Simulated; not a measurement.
This concerns the formation energy of MgC6 (P6/mmm) from the elements. Reaction: Mg (hcp) + 6 C (graphite) → MgC6 (P6/mmm). The sign is products less reactants. The value is per atom of the solid.

MgC6 (P6/mmm), 7 atoms in the cell; this is a structure built by hand that this text hasn't matched to a measured one, k-point mesh 10×12×12 on the run's own vectors.
```yaml
crystal:
  lattice:
    - [0.00000, 0.00000, 3.79658]
    - [4.35256, 0.00000, 0.00000]
    - [-2.17628, 3.76943, 0.00000]
  atoms:
    - { symbol: Mg, position: [0.00000, 0.00000, 0.00000] }
    - { symbol: C, position: [0.50000, 0.00000, 0.33503] }
    - { symbol: C, position: [0.50000, 0.00000, 0.66497] }
    - { symbol: C, position: [0.50000, 0.66497, 0.00000] }
    - { symbol: C, position: [0.50000, 0.33503, 0.00000] }
    - { symbol: C, position: [0.50000, 0.66497, 0.66497] }
    - { symbol: C, position: [0.50000, 0.33503, 0.33503] }
```

Mg (hcp, P6₃/mmc), 2 atoms in the cell, k-point mesh 24×24×12 on the run's own vectors. Conventional cell: a = 3.1370 Å, b = 3.1370 Å, c = 5.1011 Å, α = 90.00°, β = 90.00°, γ = 120.00°.

C (graphite, P6₃/mmc), 4 atoms in the cell, k-point mesh 18×18×6 on the run's own vectors. Conventional cell: a = b = 2.465 Å, c = 6.742 Å, α = β = 90.00°, γ = 120.00°.

Computed with an electronic-structure code (plane waves, PAW), the program's default PAW set, cutoff 420 eV, 500 eV for r2SCAN. The structures are at rest with PBE+D3(BJ); other levels are single points on them. Neutral cells; Fermi-Dirac smearing of at most 0.10 eV in the solids, energies taken to zero width. The lattices are those relaxed with PBE+D3(BJ), so at other levels the solids can be strained, which adds to the spread. A dispersion term (D3(BJ), or D4 for r2SCAN) was computed beside these levels and is taken off wherever the name lacks it. Nuclei at rest; no vibrational terms. Cells are local rest points, mostly with their start's symmetry.

Question: What value does r2SCAN+D4 give?

Answer: 0.24 eV/atom, for Mg (hcp) + 6 C (graphite) → MgC6 (P6/mmm).

Question: List the value at the remaining levels and say how far they part.

Answer: 
```
Method      value (eV/atom)  less r2SCAN+D4
----------  ---------------  --------------
PBE+D3(BJ)             0.26            0.02
r2SCAN                 0.23           -0.01
```

The levels span 0.03 eV/atom, from r2SCAN (0.23) to PBE+D3(BJ) (0.26).

The program is a code for electronic structure.
